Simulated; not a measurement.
Slab thickness and the (0001) surface of WC-type MoN: the same face, mesh and vacuum, all atoms relaxed in the 1x1 cell under the symmetry of the ideal cut; the real face may buckle or reconstruct. Each slab ends in Mo on top and in N at the bottom, so γ is the mean of two unlike faces, and the work function is that of the Mo face.

Computed with PBE (plane waves to 420 eV, PAW).

```json
[
 {"atoms": "4", "thickness (Å)": "4.0", "γ (J/m²)": "___", "work function, top face (eV)": "___", "rough cost": "roughly 24 core-seconds"},
 {"atoms": "6", "thickness (Å)": "6.8", "γ (J/m²)": "2.17", "work function, top face (eV)": "___", "rough cost": "around 40 core-seconds (rough)"},
 {"atoms": "8", "thickness (Å)": "9.6", "γ (J/m²)": "2.18", "work function, top face (eV)": "4.85", "rough cost": "very roughly 2.2 core-minutes"},
 {"atoms": "10", "thickness (Å)": "12.5", "γ (J/m²)": "2.20", "work function, top face (eV)": "4.81", "rough cost": "very roughly 100 core-seconds"},
 {"atoms": "12", "thickness (Å)": "15.3", "γ (J/m²)": "2.17", "work function, top face (eV)": "4.83", "rough cost": "roughly 2.8 core-minutes"},
 {"atoms": "16", "thickness (Å)": "21.0", "γ (J/m²)": "2.18", "work function, top face (eV)": "4.83", "rough cost": "very roughly 7 core-minutes"},
 {"atoms": "20", "thickness (Å)": "26.7", "γ (J/m²)": "2.17", "work function, top face (eV)": "4.83", "rough cost": "about 6 core-minutes (a rough figure)"}
]
```

Q: Complete the blanks.

A: 
- 4, γ (J/m²): 2.15
- 4, work function, top face (eV): 4.74
- 6, work function, top face (eV): 4.88
